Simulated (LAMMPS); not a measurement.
Molecular dynamics of a melt made from Mo (bcc), 1024 atoms, at 2610 K and 0 GPa, brought to that temperature within a few picoseconds.

Method: classical MD, pair style meam, file library.meam (library.meam-Mo); code LAMMPS.

| Item | Value |
|---|---|
| state found | liquid |
| density | 8.218 ± 0.008 g/cm³ |
| volume per atom | 19.39 ± 0.02 Å³ |
| enthalpy per atom | -6.012 ± 0.002 eV |
| first peak of g(r) | 2.61 Å, height 2.6 |
| coordination number | 7.52 (counted to 3.30 Å) |
| self-diffusion coefficient of Mo (not corrected for cell size; error set to 5 % at least) | (1.91 ± 0.10) × 10^-5 cm²/s |
| shear viscosity (Green-Kubo) | 13 ± 2 mPa s |
| mean frequency of the velocity spectrum | 5.8 THz |
| cost | about 11 core-minutes (a rough figure) |

Potential: file library.meam of the LAMMPS distribution; its header cites Baskes, Phys Rev B, 46, 2727-2742 (1992).

Caution: the potential MEAM library.meam-Mo is a first-neighbour MEAM set with a 4 Å cutoff, used here without a parameter file and away from the static properties it was fitted to. Caution: this liquid lies under the measured melting point of 2896 K, so it is undercooled or the potential melts low.

States go by the mean squared displacement: a species diffuses where it passes 1.5 Å², still rises and gives D over 1e-6 cm²/s; a crystal has left its structure where atoms lie 0.35 Å off their sites on average or a cubic box changes its shape by 3 %.

The ± values are statistical; the model's systematic error is not in them.
